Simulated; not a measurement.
Base system: GaP in the zinc blende structure (space group F-43m, No. 216; a = 5.506 Å).

Levels (PAW): PBE (420 eV, no spin-orbit coupling); r2SCAN (500 eV, without spin-orbit coupling).

Its gap is 1.58 eV with PBE and 1.89 eV with r2SCAN.

The change: hydrostatic tension (pressure −1 GPa).

With PBE the gap becomes 1.47 eV.

Q: If the r2SCAN correction stayed the same, what would the r2SCAN gap be, and what does the r2SCAN run give?

A: A rigid correction of +0.31 eV gives 1.78 eV. The r2SCAN run gives 1.90 eV, so the correction itself changes by +0.12 eV. The two levels compare different band edges: without load, PBE has its conduction-band minimum at Γ and r2SCAN has it near X (at L under the tension). The direct gap at Γ does fall with r2SCAN too, from 2.10 to 1.98 eV, much as the PBE gap does.

Single points use the geometry relaxed with PBE. Load acts through the strain it causes; cell and atoms are relaxed under it. Stability against distortions was not tested.
